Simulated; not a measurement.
# The (010) surface of C54 TiSi2 in its 1x1 cell (cut with top plane Si, bottom plane Si), outermost plane spacing 0.72 Å in the ideal cut

These are PBE (plane waves to 420 eV, PAW) values and carry that method's errors.

Indices are for axes ordered by length, a < b < c, so the surface is normal to the middle-length axis; in the usual setting of C54 TiSi2, where b is the short axis, this face is (100).

Set-up: 15 atoms, Si10Ti5, 9.7 Å thick at the start (thin: gaps and levels are the slab's own); mesh 9x9x1; 0.1 eV smearing; dipole correction on; all atoms relaxed; start symmetry kept, larger cells not searched; no spin, no spin-orbit, no U.

```
Quantity                                              Result
-----------------------------------  -----------------------
surface energy (mean of both faces)                1.89 J/m²
surface energy before relaxation                   2.00 J/m²
work function of the top face                        4.60 eV
energy released by relaxation                        0.28 eV
cost                                 roughly 10 core-minutes
```
